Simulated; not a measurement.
The slab is Si(100) 2x1 dimer surface, one row of 4 dimers, 5 layers, bottom layer H-capped and fixed, every top atom capped by H; cell 7.7 x 15.3 Å; H removed to leave two bare sites on neighbouring dimers; about 5 Å thick over its heavy atoms, 24 atoms held; the lower dihydride is canted and the layers over it are shifted sideways by a few tenths of an Å, alike in all states. These are PBE-D3(BJ) (plane waves to 420 eV, PAW) values and carry that method's errors. Sampling: 2x1x1 k points. Some slab states, those with an expected open shell, are spin-polarised and the others are not. Results hold for this slab, coverage and mesh. All energies are electronic energies at 0 K, without vibrations. Relaxed states are local minima reached from one prepared geometry each.

One H2O a cell is brought to Si(100)-2x1:H with two bare sites on neighbouring dimers. Relaxed result near the molecule:

```csv
atom,x (Å),y (Å),z (Å)
Si(3),4.187,4.583,7.889
Si(7),4.635,6.234,6.229
Si(33),4.011,8.192,7.336
H(59),1.272,8.251,8.996
O(a0),4.596,7.562,9.060
H(a1),4.610,6.511,8.963
H(a2),3.985,7.773,9.792
```

Question: What is the adsorption energy against the free H2O and the slab before, and how much of it is dispersion?

Answer: -0.82 eV (negative: bound); the D3 term gives -0.08 eV of it. Bonds to the surface: Si(33)-O(a0) 1.93 Å.
